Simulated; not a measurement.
## NH2 on the 1x1 (111) surface of rock-salt TiN (cut with top plane Ti), one in a 2x1 cell, started at the site 'bridge Ti-Ti (span 3.0 Å)'

Host crystal: rock-salt TiN, a metal or without a clear band gap (PBE).

Computed with PBE (plane waves to 420 eV, PAW).

Model: 17-atom slab, 7.2 Å thick at the start under the adsorbate (thin: gaps and levels are the slab's own), 5x10x1 mesh, Fermi-Dirac 0.1 eV, dipole correction, 6 atoms held, the rest relaxed; no symmetry held; no spin, no spin-orbit, no U, no dispersion correction. At the end it sits in a hollow, bonded to 3 Ti (two of them periodic images of one atom). In PBE this state lies 0.04 eV over the lowest of the starts that converged ('top Ti').

```
Item                                                                                                                                             Result
--------------------------------------------------------------------------------------  ---------------------------------------------------------------
adsorption energy against NH3(g) − ½ H2(g)                                                                                                     -1.46 eV
work function of the top face                                                                                                                   2.72 eV
change of the work function                                                                                                                    -1.92 eV
change of the step from the bottom to the top vacuum level, against the clean slab                                                             -1.92 eV
energy released by relaxation                                                                                                                   0.67 eV
height of the binding atom over the mean of the host atoms within 0.3 Å of the top one                                                          1.454 Å
nearest host atoms of the binding atom                                            Ti at 2.16 Å, Ti at 2.26 Å, a third Ti slightly farther, N at 3.04 Å
largest move of a host atom                                                                                                                      0.04 Å
note                                                                                    in the relaxation the adsorbate left its starting site by 0.9 Å
cost                                                                                                             about 13 core-minutes (a rough figure)
```

A negative adsorption energy means that the adsorbate is more stable on the surface than in its reference.
